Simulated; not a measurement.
A structure of (SiC)9/(GaN)1 wurtzite (10-10) superlattice on SiC (SiC held in this type, which need not be the stable form) off equilibrium:

```xyz
40
Lattice="3.0919 0.0000 0.0000 0.0000 5.0742 0.0000 0.0000 0.0000 26.9605" Properties=species:S:1:pos:R:3 pbc="T T T"
Si     0.0000     0.0000     0.0000
C      0.0000     1.9079     0.0000
Si     1.5460     2.5371     0.8926
C      1.5460     4.4450     0.8926
Si     1.5460     0.0000     2.6777
C      1.5460     1.9079     2.6777
Si     0.0000     2.5371     3.5702
C      0.0000     4.4450     3.5702
Si     0.0000     0.0000     5.3553
C      0.0000     1.9079     5.3553
Si     1.5460     2.5371     6.2479
C      1.5460     4.4450     6.2479
Si     1.5460     0.0000     8.0330
C      1.5460     1.9079     8.0330
Si     0.0000     2.5371     8.9256
C      0.0000     4.4450     8.9256
Si     0.0000     0.0000    10.7107
C      0.0000     1.9079    10.7107
Si     1.5460     2.5371    11.6032
C      1.5460     4.4450    11.6032
Si     1.5460     0.0000    13.3884
C      1.5460     1.9079    13.3884
Si     0.0000     2.5371    14.2809
C      0.0000     4.4450    14.2809
Si     0.0000     0.0000    16.0660
C      0.0000     1.9079    16.0660
Si     1.5460     2.5371    16.9586
C      1.5460     4.4450    16.9586
Si     1.5460     0.0000    18.7437
C      1.5460     1.9079    18.7437
Si     0.0000     2.5371    19.6363
C      0.0000     4.4450    19.6363
Si     0.0000     0.0000    21.4214
C      0.0000     1.9079    21.4214
Si     1.5460     2.5371    22.3140
C      1.5460     4.4450    22.3140
Ga     1.5460     0.0000    24.1603
N      1.5460     1.9079    24.1603
Ga     0.0000     2.5371    25.1141
N      0.0000     4.4450    25.1141
```

Level of theory: PBE (plane waves to 420 eV, PAW). No spin–orbit coupling. Its k-point mesh 8×5×1, Fermi–Dirac width 0.01 eV.

**Question.** What forces act on the atoms (eV/Å, in the order given), and what is the pressure?

**Answer.** 
```
atom     Fx      Fy      Fz
----  -----  ------  ------
Si1   0.000   0.143  -1.072
C2    0.000  -0.716   0.899
Si3   0.000  -0.390  -0.351
C4    0.000  -0.221  -0.589
Si5   0.000   0.206   0.090
C6    0.000   0.018   0.140
Si7   0.000  -0.072  -0.026
C8    0.000  -0.039  -0.101
Si9   0.000   0.054   0.023
C10   0.000  -0.006   0.034
Si11  0.000  -0.007  -0.006
C12   0.000  -0.019  -0.025
Si13  0.000   0.023   0.006
C14   0.000  -0.012   0.009
Si15  0.000   0.010  -0.002
C16   0.000  -0.015  -0.007
Si17  0.000   0.015   0.002
C18   0.000  -0.014   0.004
Si19  0.000   0.015  -0.002
C20   0.000  -0.014  -0.004
Si21  0.000   0.010   0.002
C22   0.000  -0.015   0.007
Si23  0.000   0.023  -0.006
C24   0.000  -0.012  -0.009
Si25  0.000  -0.007   0.006
C26   0.000  -0.019   0.025
Si27  0.000   0.054  -0.023
C28   0.000  -0.006  -0.034
Si29  0.000  -0.072   0.026
C30   0.000  -0.039   0.101
Si31  0.000   0.206  -0.090
C32   0.000   0.018  -0.140
Si33  0.000  -0.390   0.351
C34   0.000  -0.221   0.589
Si35  0.000   0.143   1.072
C36   0.000  -0.716  -0.899
Ga37  0.000  -0.203  -0.163
N38   0.000   1.246  -2.568
Ga39  0.000  -0.203   0.163
N40   0.000   1.246   2.568
```

Pressure: 0.82 GPa.
